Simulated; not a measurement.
Consider the following.

```xyz
2
Lattice="4.1271 0.0000 0.0000 0.0000 4.1271 0.0000 2.0635 -2.0635 2.9584" Properties=species:S:1:pos:R:3 pbc="T T T"
S      0.0000     0.0000     0.0000
Pb     2.0635     2.0635     0.0000
```

No spin polarisation.

Calculations: PBEsol, no SOC. Settings: 10×10×10 k-points, 0.05 eV Fermi–Dirac smearing.

Problem. Predict the gap character and in-plane stress.

Solution. The gap character is direct at N and the mean in-plane stress (compression positive) comes out as +1.9 GPa.

With Pb present, leaving out spin-orbit coupling can shift gaps and masses markedly. Each relaxation kept the symmetry of its starting cell; stability was not tested. Whether a small gap is open or closed can change with the level of theory.
